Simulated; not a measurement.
Start from TlBr in the CsCl type structure (space group Pm-3m, No. 221; a = 4.053 Å). Axes: x, y, z lie along the cube axes.

Computed with PBE/PAW, without spin-orbit coupling.

Before the change:

- Valley order: X along ⟨100⟩ 1.99 eV; R along ⟨111⟩ 2.35 eV
- Volume per atom: 33.29 Å³
- Pressure: -0.01 GPa

One thing is altered: compressive biaxial strain of 0.42 % in the plane normal to [111], as in epitaxy on a mismatched substrate; the out-of-plane cell vector and the atoms relax.

Question: Estimate the effect on the valley order, volume per atom, pressure and energy relative to the base.

Answer: The valley order (the lowest conduction-band minima on the path, energy above the VBM, named in the base's zone) changes from X along ⟨100⟩ 1.99 eV; R along ⟨111⟩ 2.35 eV to X along [010] 1.99 eV; R along [111] 2.31 eV; the volume per atom falls by 0.11 Å³ (33.29 Å³ → 33.18 Å³); the pressure (mean of the normal stresses, compression positive) grows by 0.07 GPa to 0.06 GPa; the energy stays essentially unchanged.

With Tl present, leaving out spin-orbit coupling can change the band edges. The levels and masses belong to the bands next to the band gap. No phonon test of stability was made.
